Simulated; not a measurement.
Single solute atoms on Al sites of fcc Al, each beside a vacancy: the barrier for the solute to jump into the vacancy, counted from the relaxed pair on adjacent sites of that sublattice. PBE (plane waves to 420 eV, PAW), climbing-image NEB, 32 sites, 5×5×5 shifted, energies as single points at geometries from a coarser mesh; static nuclei, fixed cell, no finite-size correction. This jump alone does not carry the solute far: the vacancy must also move round it. All rows are spin-restricted. Spin-orbit coupling is left out.

The jump length is the distance between the solute's relaxed places before and after the jump, so it follows from relaxing the pair, without the band.

```
Row  Solute  Jump length x (Å)  Barrier y (eV)
---  ------  -----------------  --------------
1        Ti               2.96            1.22
2        Ta               3.02            1.67
3        Nb               3.00            1.53
4        Pt               3.11            0.87
5        Mg               2.61            0.45
6        Mo               3.14            1.86
7         V               3.10               ?
```

Question: Fit a straight line of barrier against jump length to rows 1 to 6, predict row 7, and compare with the computed barrier.

Answer: Means: x̄ = 2.973 Å, ȳ = 1.267 eV. Sums of products of deviations: Sxx = 0.1815 Å², Sxy = 0.3679 eV Å, Syy = 1.4105 eV². Slope: Sxy/Sxx = 2.03 eV/Å; r² = Sxy²/(Sxx Syy) = 0.53; scatter about the line: √[(Syy − Sxy²/Sxx)/(6 − 2)] = 0.41 eV. Row 7: 1.267 + 2.03 × (3.10 − 2.973) ≈ 1.52 eV. The computed barrier is 1.50 eV, -0.02 eV from the line, within the scatter; the mean ȳ alone misses it by 0.23 eV.
